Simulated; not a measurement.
YN: response to strain

Base system: YN in the rock salt structure (space group Fm-3m, No. 225; a = 4.906 Å). Axes: x, y, z lie along the cube axes.

Strains are applied to the cell and any free atomic positions relax.

Calculations: PBE, PAW, 420 eV (no spin-orbit coupling).

Notes on the quantities. energy relative to the base: free energy F.

```csv
uniaxial strain ε_zz (%),energy relative to the base (meV/atom)
-2,6.3
-1.5,3.5
-1,1.5
-0.5,?
0,0.0
```

Q: Fit ΔE = Aε² + Bε³ (ε in %) to the rows shown and predict the withheld row.

A: Least squares on the printed values gives A = 1.46 and B = -0.057 meV/atom (largest residual 0.0 meV/atom); this predicts 0.4 meV/atom, and the run gives 0.4 meV/atom, in agreement.

Stability against distortions was not tested.
